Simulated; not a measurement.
For antifluorite Li2Te, PBE+SOC (plane waves, PAW) gives:

- lattice parameter a = 6.516 Å
- bulk modulus = 25.9 GPa
- band gap at the measured cell = 2.24 eV

Q: What does HSE06 (PAW) give for the same quantities?

A: 
- lattice constant a: 6.480 Å (falls by 0.6 %)
- bulk modulus: 27.3 GPa (grows by 5.4 %)
- band gap at the measured cell: 3.20 eV (grows by 0.96 eV)

For comparison: lattice constant a 6.517 Å (measured, temperature not stated, not corrected to a static lattice; as tabulated in Syrotyuk et al. (2015), arXiv:1510.06546).

Changes are worked out from the printed values.

Unless a cell is named, each level is at its own relaxed cell (PBE+SOC 23.05, HSE06 22.68 Å³/atom).

Spin–orbit coupling is included only where a level's name says +SOC; with heavier elements it mostly lowers gaps and can invert bands. Density-functional gaps are differences of (generalised) Kohn–Sham levels.

The program's density-functional and Hartree–Fock values are scalar-relativistic unless marked +SOC, with PAW data made under PBE.
